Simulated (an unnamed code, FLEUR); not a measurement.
An unnamed-code input for a self-consistent single point of SrAg5 (P6/mmm, 6 atoms in the cell) (DFT, PBEsol, plane waves, PAW files made with PBE):

Unnamed-code input:
```yaml
crystal:
  lattice:
    - [5.59624100, 0.00000000, 0.00000000]
    - [-2.79812000, 4.84648700, 0.00000000]
    - [0.00000000, 0.00000000, 4.51280200]
  atoms:
    - { symbol: Sr, position: [0.00000000, 0.00000000, 0.00000000] }
    - { symbol: Ag, position: [0.66666700, 0.33333300, 0.00000000] }
    - { symbol: Ag, position: [0.33333300, 0.66666700, 0.00000000] }
    - { symbol: Ag, position: [0.50000000, 0.00000000, 0.50000000] }
    - { symbol: Ag, position: [0.50000000, 0.50000000, 0.50000000] }
    - { symbol: Ag, position: [0.00000000, 0.50000000, 0.50000000] }
kpoints:
  mp_grid: { grid: [5, 5, 5] }
hamiltonian:
  xc: pbesol
  pseudopotentials: { paw: { folder: ./paw }, kind: paw }
scf:
  occupations: { method: fermi_dirac, width: 0.0037 Ry }
output:
  forces: true
  eigenvalues: true
  stress: true
```

Task: Write the same calculation as an input for FLEUR.

Result: This is the input that was run; spellings and numerical settings could be chosen otherwise.

Input of the input generator:

```
SrAg5 FLAPW
&input film=f /
5.5962410741 -0.0000002672 0.0000000000
-2.7981203056 4.8464870694 0.0000000000
0.0000000000 0.0000000000 4.5128020000
1.8897261246
1.0 1.0 1.0

6
38 0.0000000000 0.0000000000 -0.0000000000
47 0.6666666667 0.3333333333 -0.0000000000
47 0.3333333333 0.6666666667 -0.0000000000
47 0.5000000000 0.0000000000 0.5000000000
47 0.5000000000 0.5000000000 0.5000000000
47 0.0000000000 0.5000000000 0.5000000000

&comp jspins=1 /
&exco xctyp='PBEs' /
&kpt div1=5 div2=5 div3=5 /
&end /
```

```xml
<?xml version="1.0" encoding="UTF-8" standalone="no"?>
<fleurInput fleurInputVersion="0.39">
   <comment>
      SrAg5 FLAPW                                                                                         
   </comment>
   <calculationSetup>
      <cutoffs Kmax="4.0" Gmax="16.0" GmaxXC="16.0" numbands="0"/>
      <scfLoop itmax="80" minDistance="0.00001" maxIterBroyd="25" imix="Anderson" alpha="0.05" precondParam="0.0" spinf="2.0"/>
      <coreElectrons ctail="T" frcor="F" kcrel="0" coretail_lmax="0"/>
      <xcFunctional name="PBEs" relativisticCorrections="F"/>
      <magnetism jspins="1"/>
      <soc l_soc="F" theta="0.0" phi="0.0" spav="F"/>
      <expertModes spex="0" secvar="F"/>
      <geometryOptimization l_f="T" forcealpha="1.0" forcemix="BFGS" epsdisp="0.00001" epsforce="0.00001"/>
      <ldaU l_linMix="F" mixParam="0.05" spinf="1.0"/>
   </calculationSetup>
   <cell>
      <bzIntegration valenceElectrons="95.0" mode="hist" fermiSmearingEnergy="0.00183747">
         <kPointListSelection listName="default-1"/>
         <!-- k-points included here -->
         <xi:include xmlns:xi="http://www.w3.org/2001/XInclude" href="kpts.xml"> </xi:include>
      </bzIntegration>
      <!-- symmetry operations included here -->
      <xi:include xmlns:xi="http://www.w3.org/2001/XInclude" href="sym.xml"> </xi:include>
      <bulkLattice scale="1.0">
         <bravaisMatrix>
            <row-1>   10.5753629572863339    -0.0000005049348205     0.0000000000000000</row-1>
            <row-2>   -5.2876810412660555     9.1585332275812732     0.0000000000000000</row-2>
            <row-3>    0.0000000000000000     0.0000000000000000     8.5279598345471275</row-3>
         </bravaisMatrix>
      </bulkLattice>
   </cell>
   <atomSpecies>
      <species name="Strontium (Sr)" element="Sr" atomicNumber="38">
         <mtSphere radius="2.68" gridPoints="925" logIncrement="0.014"/>
         <atomicCutoffs lmax="10" lnonsphr="8"/>
         <electronConfig flipSpins="F">
            <coreConfig>(1s1/2) (2s1/2) (2p1/2) (2p3/2) (3s1/2) (3p1/2) (3p3/2) (3d3/2) (3d5/2)</coreConfig>
            <valenceConfig>(4s1/2) (4p1/2) (4p3/2) (5s1/2)</valenceConfig>
         </electronConfig>
         <energyParameters s="5" p="5" d="4" f="4"/>
         <lo type="SCLO" l="0" n="4" eDeriv="0"/>
         <lo type="SCLO" l="1" n="4" eDeriv="0"/>
      </species>
      <species name="Silver (Ag)" element="Ag" atomicNumber="47">
         <mtSphere radius="2.50" gridPoints="863" logIncrement="0.015"/>
         <atomicCutoffs lmax="10" lnonsphr="8"/>
         <electronConfig flipSpins="F">
            <coreConfig>(1s1/2) (2s1/2) (2p1/2) (2p3/2) (3s1/2) (3p1/2) (3p3/2) (4s1/2) (3d3/2) (3d5/2)</coreConfig>
            <valenceConfig>(4p1/2) (4p3/2) (5s1/2) (4d3/2) (4d5/2)</valenceConfig>
            <stateOccupation state="(5s1/2)" spinUp="0.5" spinDown="0.5"/>
         </electronConfig>
         <energyParameters s="5" p="5" d="4" f="4"/>
         <lo type="SCLO" l="1" n="4" eDeriv="0"/>
         <lo type="HELO" l="2" n="5" eDeriv="0"/>
      </species>
   </atomSpecies>
   <atomGroups>
      <atomGroup species="Strontium (Sr)">
         <relPos label="                   1">.0000000000 .0000000000 .0000000000</relPos>
         <force calculate="T" relaxXYZ="TTT"/>
      </atomGroup>
      <atomGroup species="Silver (Ag)">
         <relPos label="                   2">-1.000/3.000 1.000/3.000 .0000000000</relPos>
         <relPos label="                   3">1.000/3.000 -1.000/3.000 .0000000000</relPos>
         <force calculate="T" relaxXYZ="TTT"/>
      </atomGroup>
      <atomGroup species="Silver (Ag)">
         <relPos label="                   4">1.000/2.000 .0000000000 1.000/2.000</relPos>
         <relPos label="                   5">1.000/2.000 1.000/2.000 1.000/2.000</relPos>
         <relPos label="                   6">.0000000000 1.000/2.000 1.000/2.000</relPos>
         <force calculate="T" relaxXYZ="TTT"/>
      </atomGroup>
   </atomGroups>
   <output dos="F" band="F" slice="F">
      <checks vchk="F" cdinf="F"/>
      <bandDOS minEnergy="-.5*Htr" maxEnergy="0.5*Htr" sigma="0.015" storeEVData="T"/>
      <vacuumDOS vacdos="F" integ="F" star="F" nstars="0" locx1="0.0" locy1="0.0" locx2="0.0" locy2="0.0" nstm="0" tworkf="0.0"/>
      <unfoldingBand unfoldBand="F" supercellX="1" supercellY="1" supercellZ="1"/>
      <plotting iplot="0" polar="F">
         <plot TwoD="T" vec1="  1.0  0.0  0.0" vec2="  0.0  1.0  0.0" vec3="  0.0  0.0  1.0" zero="  0.0  0.0  0.0" file="plot"/>
      </plotting>
      <chargeDensitySlicing numkpt="0" minEigenval="0.0" maxEigenval="0.0" nnne="0" pallst="F"/>
      <specialOutput eonly="F"/>
      <magneticCircularDichroism mcd="F" energyLo="-10.0" energyUp="0.0"/>
   </output>
  <!-- We include the file relax.xml here to enable relaxations (see documentation) -->
  <xi:include xmlns:xi="http://www.w3.org/2001/XInclude" href="relax.xml"> <xi:fallback/> </xi:include>
</fleurInput>
```

Basis settings and potentials, where a program has them, do not carry over. This input uses DFT, PBEsol, all-electron FLAPW (FLEUR), scalar-relativistic valence. The width in Ry is rounded to four decimals.

The starting cell comes from a database of computed structures (which also holds hypothetical and non-ambient phases and stackings), without a prior relaxation at this level. For this run, on top of that: lattice scaled by 0.98.
